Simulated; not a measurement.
We consider wurtzite ZnTe (metastable phase), described by LDA (plane waves, PAW).

Settings: plane-wave cutoff 520 eV, 12×12×6 k mesh (along the axes of the cell as run), Fermi–Dirac smearing 0.01 eV, scalar-relativistic PAW data made under PBE.

Shape and atoms are relaxed at each volume.

The direct gap at Γ against volume; x = 100 ln(V/26.930 Å³). One gap is withheld.

| V (Å³/atom) | x | gap (eV) |
|---|---|---|
| 25.853 | -4.08 | ? |
| 26.392 | -2.02 | 1.408 |
| 26.930 | 0.00 | 1.309 |
| 27.469 | 1.98 | 1.211 |
| 28.008 | 3.92 | 1.117 |

Fit a straight line to the rows shown, give the volume deformation potential and predict the withheld gap.

Means of the 4 rows: x̄ = 0.970, ȳ = 1.2612 eV. Σ(x − x̄)(y − ȳ) = -0.9614 and Σ(x − x̄)² = 19.604, so the slope is -0.0490 eV per unit of x, and dE_g/d ln V = -4.9 eV. At x = -4.08: 1.2612 + (-0.0490) × (-4.08 − (0.970)) = 1.509 eV. The run gives 1.514 eV, 0.005 eV above the line.

Spin–orbit coupling is not included; with these elements it can move the gap by several tenths of an eV or more.

Note: the bulk modulus comes from volumes at which shape and atoms were relaxed.
